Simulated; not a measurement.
Take Yb in the fcc (Cu type) structure (space group Fm-3m, No. 225; a = 5.0674 Å; relaxed with 0.1 eV smearing) as the base. Axes: x, y, z lie along the cube axes.

Method: PBEsol (plane waves to 420 eV, PAW, no spin-orbit coupling), earlier PAW set.

Before the change:

The shortest interatomic distance is 6.771 bohr.

It is then changed as follows: the cell is stretched by 3.86 % along x with no lateral relaxation, atoms relaxed at fixed cell.

Problem. What does the calculation give for the energy relative to the base after the change?

Solution. The energy goes up by 3.7 meV/atom.

Problem. What does the calculation give for the stress after the change?

Solution. The stress (xx, yy, zz, yz, xz, xy; compression positive) is (-1.0, -0.6, -0.6, 0.0, 0.0, 0.0) GPa.

The relaxed lattice constant of the base is well below the measured one of fcc Yb. The state of the 4f shell was not checked for lower solutions. The cells carry an imposed strain or load. Whether these cells are dynamically stable was not tested. Seeded moments were not kept for the base. The final runs are not spin-polarised.

The program is a first-principles code.
